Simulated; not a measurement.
A periodic model of alpha quartz, O on a Si site: The frame is taken from a snapshot of dynamics held at 1250 K (mean kinetic temperature of the stretch 1282 K), run with the CHGNet potential and a short-range wall. The name is that of the starting crystal, which the dynamics can distort; the cell is held at a set size, which can lie a per cent or two off the relaxed lattice, and any defect was built in by hand and is neutral. The stretch lasted under a few ps.

```xyz
72
Lattice="10.0394 0.0000 0.0000 0.0000 8.6944 0.0000 0.0000 0.0000 11.0159" Properties=species:S:1:pos:R:3 pbc="T T T"
Si     3.6077     2.1739     1.8692
Si     1.0918     2.1379    10.9391
Si     2.2835     8.6624     3.5249
O      0.0833     1.3348     0.9216
O      0.7712     3.2629     4.5675
O      3.2900     0.9524     2.8292
O      2.2333     2.7751     1.0832
O      1.2910     0.6423     4.6994
O      4.2995     3.4617     2.6763
Si     1.4417     6.3803     1.7304
Si     3.9970     6.4589    10.8314
Si     5.1183     4.3992     3.7007
O      2.9665     6.2166     1.0548
O      3.2209     7.7374     4.4885
O      0.8784     5.4828     2.9627
O      0.3257     6.4383     0.6167
O      3.7725     5.0169     4.6591
O      1.4546     7.8068     2.4495
Si     3.7001     2.2086     7.1620
Si     0.9497     1.9067     5.5588
Si     2.7656     0.0596     9.1376
O      9.6623     1.3733     6.5534
O      0.5584     3.3599    10.1217
O      3.7556     0.8061     8.0182
O      2.1795     2.4178     6.7408
O      1.8936     1.0437    10.0308
O      4.2694     3.3586     8.2181
Si     1.3291     6.6203     7.6008
Si     3.7537     6.4172     5.5146
Si     5.2707     4.2483     9.0788
O      2.5713     6.3163     6.5262
O      3.4159     7.8377    10.3094
O      1.2108     5.2671     8.4868
O      0.0778     6.8814     6.4637
O      4.1825     5.2518     9.8181
O      1.6195     7.9780     8.4260
Si     8.8133     2.1025     1.6453
Si     6.1637     2.0177    10.8691
Si     7.5144     0.1764     3.7740
O      4.7664     1.6706     0.7639
O      6.1824     3.7558     4.6529
O      8.5165     0.9292     2.8607
O      7.5329     2.1322     0.8078
O      6.6779     1.1244     4.6898
O      9.2159     3.4905     2.4998
Si     6.4132     6.6758     1.9514
Si     8.9180     6.6347     0.0290
Si     9.9521     4.4333     3.7750
O      7.7152     6.0293     1.1299
O      8.3326     7.5146     4.2953
O      5.7148     5.6408     3.0896
O      5.4070     6.6675     0.5855
O      9.1367     5.1263     4.9720
O      6.5696     8.1162     2.7494
Si     8.7087     2.1456     7.6544
Si     6.1768     2.4018     5.5444
O      9.1104     7.6159     8.6131
O      4.6681     2.3086     5.9452
O      6.0338     3.3503    10.0398
O      8.4092     1.3753     9.0542
O      7.2104     2.4045     6.8114
O      6.2664     0.6855     9.7805
O      9.1964     3.7477     7.9948
Si     6.2042     6.5271     7.3347
Si     8.7417     6.6213     5.5524
Si    10.0069     4.5457     9.2210
O      7.5621     6.8758     6.5295
O      8.3781     8.2566    10.4989
O      6.3693     5.1587     8.1856
O      5.2679     6.5719     6.0081
O      8.9610     5.4137    10.0031
O      5.5333     7.8308     8.3684
```

These are PBE, scalar-relativistic without spin-orbit coupling (plane waves to 420 eV, PAW) values and carry that method's errors. Sampling: a 2×2×2 Γ-centred mesh; Fermi-Dirac width 0.01 eV; collinear spin, started from moments on atoms next to the defect (it ended at a net 6.0 μB; no other start was tried, so the spin state can be metastable).

Problem. What static pressure (without the ions' kinetic part) does the frame have on this sampling and cutoff?

Solution. 0.90 GPa

Problem. List the forces that the calculation returns.

Solution. 
| atom | Fx | Fy | Fz |
|---|---|---|---|
| Si1 | 0.22 | 2.61 | -2.01 |
| Si2 | 3.59 | -1.33 | 2.32 |
| Si3 | -0.36 | -2.17 | 2.87 |
| O4 | -1.39 | 1.52 | -0.38 |
| O5 | -0.02 | -1.29 | 1.11 |
| O6 | 0.63 | 1.03 | -0.34 |
| O7 | 0.68 | -1.11 | -0.46 |
| O8 | 0.63 | -0.78 | -1.69 |
| O9 | -0.19 | -1.58 | -0.75 |
| Si10 | 2.27 | 0.04 | 0.79 |
| Si11 | 0.70 | 0.33 | 2.64 |
| Si12 | -5.84 | -0.82 | 1.92 |
| O13 | -2.47 | -1.48 | 1.22 |
| O14 | 1.40 | -1.77 | 0.98 |
| O15 | -0.12 | -1.30 | 0.43 |
| O16 | 0.53 | 0.64 | -0.58 |
| O17 | 1.54 | -0.34 | -0.66 |
| O18 | 0.06 | 1.76 | 0.48 |
| Si19 | -0.76 | 0.49 | 2.98 |
| Si20 | -0.17 | 2.90 | 2.39 |
| Si21 | 2.10 | 1.50 | 1.04 |
| O22 | 1.49 | 1.39 | -0.80 |
| O23 | -0.22 | 0.65 | 0.24 |
| O24 | -0.67 | -0.69 | 0.85 |
| O25 | -2.54 | -0.56 | -2.07 |
| O26 | -0.99 | 2.33 | 0.82 |
| O27 | -0.80 | -0.78 | -1.26 |
| Si28 | -0.52 | 0.02 | -4.01 |
| Si29 | -1.68 | 0.75 | -4.41 |
| Si30 | -2.44 | 3.26 | -2.55 |
| O31 | -1.41 | 0.04 | 3.04 |
| O32 | 0.32 | 0.99 | -1.89 |
| O33 | -0.01 | 1.06 | 0.31 |
| O34 | 0.68 | 0.00 | 0.92 |
| O35 | 0.41 | -0.65 | -0.81 |
| O36 | -1.79 | -2.28 | -1.96 |
| Si37 | 3.14 | -1.60 | 5.04 |
| Si38 | -0.35 | -2.71 | 1.99 |
| Si39 | 1.12 | -2.24 | -0.43 |
| O40 | 1.22 | 0.74 | -0.59 |
| O41 | 1.96 | -1.09 | 0.78 |
| O42 | 2.20 | 2.82 | -1.87 |
| O43 | -3.82 | 0.68 | -2.70 |
| O44 | -1.06 | 0.38 | 0.84 |
| O45 | -0.22 | 0.35 | 0.17 |
| Si46 | -1.35 | -0.39 | -1.27 |
| Si47 | -3.92 | 1.21 | 1.11 |
| Si48 | 0.93 | -2.51 | -1.98 |
| O49 | 1.31 | 1.55 | 0.33 |
| O50 | 0.57 | 1.19 | 0.19 |
| O51 | 3.24 | 4.50 | -3.56 |
| O52 | 0.96 | 0.66 | 1.47 |
| O53 | -1.28 | 0.29 | -0.53 |
| O54 | -2.41 | -2.27 | -2.53 |
| Si55 | -1.82 | 2.36 | -1.99 |
| Si56 | 3.19 | -0.36 | 0.67 |
| O57 | -0.46 | 0.86 | 0.34 |
| O58 | -0.64 | -1.13 | -1.11 |
| O59 | 2.15 | -0.81 | 2.10 |
| O60 | 0.14 | -0.07 | -0.19 |
| O61 | 0.81 | 0.18 | 0.71 |
| O62 | 0.85 | 0.99 | 1.04 |
| O63 | -0.05 | -1.31 | 0.17 |
| Si64 | -0.42 | 2.11 | 0.78 |
| Si65 | 3.43 | -0.62 | -0.11 |
| Si66 | -0.34 | -2.54 | -2.48 |
| O67 | -1.31 | -0.29 | 2.68 |
| O68 | 1.17 | -3.19 | 1.48 |
| O69 | -1.05 | -0.45 | 0.40 |
| O70 | -0.39 | 0.44 | 1.00 |
| O71 | -1.42 | 0.32 | -0.73 |
| O72 | 1.05 | -2.40 | -1.94 |
(forces in eV/Å)
